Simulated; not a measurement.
Consider a periodic stack without vacuum, bcc W (1 1 1) on zinc-blende InSb (1 1 1) (film strained to the substrate, started from cuts of the bulks and a machine-learned relaxation; slabs In4Sb4 and W10, which can lie off the formulas): substrate slab In4Sb4, film W10, surface cells [[0, -1], [1, -1]] and [[1, -1], [1, 0]], film strained by +4.2 and +4.2 %, outermost planes In/Sb and W/W as cut, which need not be the usual terminations and can put a slab off its formula. Its start:

```
In2W5Sb2
1.0
    4.69342     0.00000    -0.08246
    2.34671     4.06463     0.02770
    0.49928     1.48812    23.54496
In Sb W
4 4 10
Direct
  0.82068   0.46636   0.00593
  0.46374   0.72997   0.18693
  0.77946   0.05312   0.35241
  0.06080   0.06189   0.50442
  0.19763   0.72710   0.07345
  0.80408   0.04491   0.23137
  0.12546   0.36460   0.39722
  0.39182   0.36298   0.58331
  0.73272   0.64620   0.66218
  0.06500   0.00382   0.62834
  0.08073   0.94309   0.73581
  0.40590   0.29627   0.69800
  0.43164   0.23830   0.81079
  0.75715   0.59092   0.77432
  0.78502   0.53124   0.88732
  0.10591   0.88647   0.84769
  0.13749   0.82882   0.95497
  0.46086   0.17917   0.92273
```

The start was prepared with a machine-learned potential, and the result is one local minimum, with the in-plane cell held and forces under 0.04 eV/Å; the film can end far from its bulk form.

All values below come from PBE (plane waves to 420 eV, PAW). Scalar-relativistic, without spin–orbit coupling; the runs are not spin-polarised. Its k-point mesh 8×8×1, Fermi–Dirac width 0.05 eV.

Predict the relaxed interface.


```
Property                                                                                  Result
-------------------------------------------------------------------------------  ---------------
interface area                                                                           19.1 Å²
period                                                                                   23.18 Å
heights between the nearest atoms of the two slabs at the two interfaces         1.07 and 1.31 Å
In–W contacts across the interfaces within 1.22 times the sum of covalent radii   8, mean 3.14 Å
Sb–W contacts across the interfaces within 1.22 times the sum of covalent radii   8, mean 3.01 Å
```
